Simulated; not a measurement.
Starting geometry of a relaxation of a model of amorphous B22Li14O40, as a machine-learned potential (CHGNet) left it. It is a model cell: composition and starting density were chosen by hand, and all elements were melted together.

```
CELL_PARAMETERS angstrom
      9.43587     0.00000     0.00000
      0.00000     9.43587     0.00000
      0.00000     0.00000     9.43587
ATOMIC_POSITIONS crystal
  B  0.35990 0.91703 0.20012
  B  0.96392 0.23214 0.83484
  B  0.43413 0.16923 0.63547
  B  0.06810 0.20734 0.37090
  B  0.69932 0.47787 0.53369
  B  0.66036 0.71530 0.63954
  B  0.42983 0.22256 0.04839
  B  0.48311 0.68496 0.18822
  B  0.09730 0.99169 0.21852
  B  0.40203 0.02009 0.85142
  B  0.48523 0.61965 0.46144
  B  0.86286 0.25793 0.57027
  B  0.83858 0.40183 0.01197
  B  0.73565 0.77017 0.09828
  B  0.55925 0.10324 0.24061
  B  0.64674 0.14499 0.47325
  B  0.41787 0.48739 0.01282
  B  0.78457 0.82000 0.84463
  B  0.21321 0.61804 0.55022
  B  0.14492 0.88233 0.54731
  B  0.88677 0.84683 0.61030
  B  0.96844 0.74997 0.22686
  Li 0.31315 0.12175 0.39383
  Li 0.24493 0.29194 0.83947
  Li 0.46468 0.74969 0.90985
  Li 0.98380 0.49710 0.41255
  Li 0.13812 0.15572 0.62846
  Li 0.61112 0.42623 0.24216
  Li 0.25983 0.38601 0.51208
  Li 0.86216 0.20688 0.16128
  Li 0.68273 0.81744 0.36735
  Li 0.65368 0.54474 0.85144
  Li 0.38259 0.86406 0.64323
  Li 0.92720 0.50205 0.73292
  Li 0.23718 0.60975 0.25897
  Li 0.11702 0.94839 0.85870
  O  0.18826 0.27895 0.35607
  O  0.74920 0.15057 0.57090
  O  0.32676 0.90076 0.85069
  O  0.01937 0.10696 0.26441
  O  0.59542 0.73563 0.08833
  O  0.98875 0.21265 0.49420
  O  0.33154 0.57846 0.46373
  O  0.45155 0.55159 0.89445
  O  0.36246 0.34329 0.00645
  O  0.41831 0.10023 0.97478
  O  0.89754 0.29440 0.71770
  O  0.80742 0.38759 0.49365
  O  0.47587 0.06277 0.72890
  O  0.24550 0.00761 0.21779
  O  0.81478 0.75174 0.22015
  O  0.67640 0.11490 0.32885
  O  0.35266 0.77874 0.16319
  O  0.76026 0.80533 0.55277
  O  0.22575 0.99684 0.53000
  O  0.03873 0.64203 0.28070
  O  0.99765 0.88318 0.52568
  O  0.32751 0.25946 0.65787
  O  0.49158 0.97514 0.23910
  O  0.90121 0.85457 0.75886
  O  0.20943 0.75884 0.59639
  O  0.03393 0.87274 0.17085
  O  0.91256 0.26976 0.96857
  O  0.77834 0.38696 0.14243
  O  0.50969 0.22350 0.17339
  O  0.52695 0.69538 0.33198
  O  0.52016 0.71276 0.58255
  O  0.57515 0.48599 0.45851
  O  0.72472 0.56973 0.64579
  O  0.83678 0.51383 0.92348
  O  0.08171 0.14949 0.82344
  O  0.43384 0.53866 0.15208
  O  0.66010 0.77033 0.78787
  O  0.80163 0.83970 0.98645
  O  0.11268 0.52248 0.57939
  O  0.50309 0.16554 0.50087
```

Computed with PBE, scalar-relativistic without spin-orbit coupling (plane waves to 420 eV, PAW). Sampling: the zone centre alone; Fermi-Dirac width 0.02 eV; no spin polarisation. The cell may change its volume and shape.

Bonds are counted up to B-B 1.97 Å, B-Li 2.35 Å, B-O 1.72 Å, Li-Li 2.86 Å, Li-O 2.30 Å, O-O 1.58 Å. Two cations that share two anions don't count as bonded, nor two that share one unless they lie closer than B-B 1.80 Å, B-Li 2.29 Å, Li-Li 2.78 Å.

Question: What does the relaxation do?

Answer: The energy falls by 7 meV/atom in 20 steps, and the largest force component goes from 0.45 to 0.022 eV/Å. The run converged. The volume changes by -0.3 %, to 837.9 Å³ (the energy change holds a step of up to some meV/atom where a fresh plane-wave basis is taken at the new cell). Stress components of up to 0.0 GPa stay. Mean coordination at one set of cut-offs (metal atoms count anions alone where O, N, F or Cl are present): B 3.18 to 3.18, Li 3.64 to 3.50, O 3.02 to 2.98.

Question: How do the atoms move (Å, apart from the cell's own change and a common shift)?

Answer: 
| atom | dx | dy | dz |
|---|---|---|---|
| O46 | -0.31 | -0.01 | 0.12 |
| O50 | 0.02 | -0.09 | 0.29 |
| O49 | 0.08 | 0.13 | 0.22 |
| O55 | 0.08 | -0.06 | 0.20 |
| O74 | 0.03 | -0.07 | -0.20 |
| O76 | -0.03 | -0.18 | 0.10 |
| O60 | -0.01 | -0.04 | -0.20 |
| Li23 | 0.04 | -0.10 | 0.16 |
| O66 | 0.10 | -0.13 | -0.09 |
| B18 | -0.02 | -0.05 | -0.17 |
| Li24 | -0.01 | -0.15 | 0.09 |
| O62 | -0.04 | 0.17 | 0.00 |
| B21 | -0.02 | 0.02 | -0.17 |
| O42 | 0.13 | 0.01 | 0.11 |
| Li26 | -0.03 | 0.17 | 0.00 |
| O51 | -0.02 | 0.05 | -0.16 |
| O57 | 0.04 | 0.02 | -0.16 |
| B14 | 0.00 | -0.02 | -0.16 |
| B1 | 0.04 | -0.06 | 0.14 |
| Li30 | 0.05 | 0.15 | 0.04 |
| O54 | -0.04 | 0.04 | -0.15 |
| O69 | 0.07 | 0.06 | -0.13 |
| O37 | 0.14 | -0.07 | 0.00 |
| Li31 | -0.07 | 0.01 | -0.14 |
| O56 | 0.02 | 0.15 | -0.03 |
| O73 | -0.05 | -0.04 | -0.13 |
| O59 | 0.10 | -0.09 | 0.06 |
| O65 | 0.02 | -0.13 | -0.05 |
| B22 | 0.00 | 0.12 | -0.07 |
| B9 | -0.01 | 0.06 | 0.12 |
| B6 | -0.01 | 0.01 | -0.13 |
| B10 | -0.04 | 0.03 | 0.12 |
| Li28 | 0.04 | 0.09 | 0.09 |
| O41 | -0.02 | -0.04 | -0.12 |
| B3 | 0.00 | -0.02 | 0.12 |
| Li27 | 0.04 | -0.08 | 0.09 |
| O40 | 0.00 | 0.08 | 0.09 |
| Li32 | -0.01 | 0.05 | -0.11 |
| O75 | -0.11 | 0.04 | -0.04 |
| O67 | -0.05 | 0.00 | -0.11 |
| O64 | -0.01 | 0.11 | -0.02 |
| Li36 | -0.04 | 0.03 | 0.10 |
| Li33 | -0.03 | -0.07 | 0.08 |
| B4 | 0.09 | 0.01 | 0.06 |
| O53 | 0.00 | -0.01 | 0.11 |
| O71 | -0.07 | -0.08 | 0.01 |
| B7 | -0.07 | -0.04 | 0.05 |
| O70 | -0.02 | 0.02 | -0.09 |
| B13 | -0.03 | 0.08 | -0.04 |
| O43 | -0.05 | 0.02 | -0.06 |
| O63 | 0.01 | 0.08 | 0.00 |
| B15 | 0.01 | -0.06 | 0.05 |
| O48 | 0.08 | 0.01 | 0.00 |
| O58 | -0.05 | -0.02 | 0.05 |
| B8 | 0.03 | -0.05 | -0.05 |
| Li34 | -0.03 | -0.01 | -0.07 |
| B19 | -0.07 | 0.01 | -0.02 |
| O61 | -0.03 | -0.05 | 0.04 |
| O47 | -0.06 | 0.02 | 0.02 |
| O38 | 0.02 | 0.06 | 0.00 |
| O45 | 0.06 | 0.01 | 0.00 |
| B20 | 0.03 | -0.02 | 0.04 |
| O68 | -0.01 | -0.03 | 0.04 |
| B2 | -0.05 | 0.01 | 0.01 |
| B11 | -0.01 | -0.02 | -0.05 |
| B16 | 0.02 | -0.04 | 0.03 |
| B12 | 0.04 | 0.02 | 0.03 |
| Li25 | -0.02 | -0.02 | -0.04 |
| Li35 | 0.03 | 0.03 | 0.00 |
| B5 | 0.04 | 0.01 | -0.02 |
| O39 | 0.02 | 0.02 | 0.03 |
| B17 | 0.04 | -0.01 | 0.01 |
| Li29 | 0.00 | -0.04 | -0.01 |
| O52 | 0.01 | 0.01 | 0.03 |
| O72 | -0.01 | -0.01 | -0.02 |
| O44 | 0.00 | 0.01 | 0.01 |
